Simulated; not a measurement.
Band offsets of GaN less AlN at a (001) junction, both in the zinc blende type (AlN and GaN held in this type, which need not be the stable form) on the lattice of AlN strained by +3 %, plain interfaces, from a 6/6 superlattice relaxed at PBE. Every level ran on that geometry; hybrids on coarser meshes.

Values marked by level come from PBE (plane waves to 420 eV, PAW); r2SCAN (plane waves to 500 eV, PAW); HSE06 (plane waves to 420 eV, PAW); HSE06 with spin-orbit coupling (plane waves to 420 eV, PAW). Geometries and values that name no level are of the first. Values not marked SOC have no spin–orbit coupling; PBE gaps are too small against experiment. Its k-point mesh 8×8×1, Fermi–Dirac width 0.01 eV. HSE06 ran on meshes of its own (6×6×5, 5×5×1, 5×5×4); its edges and gaps are taken over the mesh and over extra points off it, mostly where PBE has its edges.

| level | valence offset (eV) | conduction offset (eV) | alignment |
|---|---|---|---|
| PBE | +0.54 | -0.90 | type I |
| r2SCAN | +0.59 | -1.04 | type I |
| HSE06 edges, PBE line-up | [?] | [?] | [?] |
| HSE06 | [?] | [?] | – |
| HSE06+SOC | [?] | [?] | [?] |

### Question
Complete the blanks.

### Answer

- HSE06 edges, PBE line-up, valence offset (eV): +0.64
- HSE06 edges, PBE line-up, conduction offset (eV): -0.78
- HSE06 edges, PBE line-up, alignment: type I
- HSE06, valence offset (eV): +0.60
- HSE06, conduction offset (eV): -0.83
- HSE06+SOC, valence offset (eV): +0.60
- HSE06+SOC, conduction offset (eV): -0.82
- HSE06+SOC, alignment: type I

Against the last row, PBE's valence offset differs by -0.06 eV and its conduction offset by -0.08 eV (PBE less that row).
